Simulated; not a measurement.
For LiAlO₂ (R-3m, No. 166; start mp-8001; the layered α phase, of the α-NaFeO₂ type), PBEsol (PAW) gives:

| Item | Result |
|---|---|
| lattice constant a | 2.802 Å |
| lattice parameter c | 14.189 Å |

Q: What does r²SCAN+rVV10 (plane waves, PAW) give for the same quantities?

A: 
- lattice constant a: 2.792 Å (shrinks by 0.4 %)
- lattice parameter c: 14.103 Å (drops by 0.6 %)

Changes are worked out from the printed values.

Unless a cell is named, each level is at its own relaxed cell (PBEsol 8.04, r²SCAN+rVV10 7.93 Å³/atom).

Caveats: the relaxation could not lower the start's symmetry, so the cell can be a saddle point above a distorted one (PBEsol, r²SCAN+rVV10). The program's density-functional and Hartree–Fock values are scalar-relativistic unless marked +SOC, with PAW data made under PBE.

A start named mp-… is a Materials Project structure.
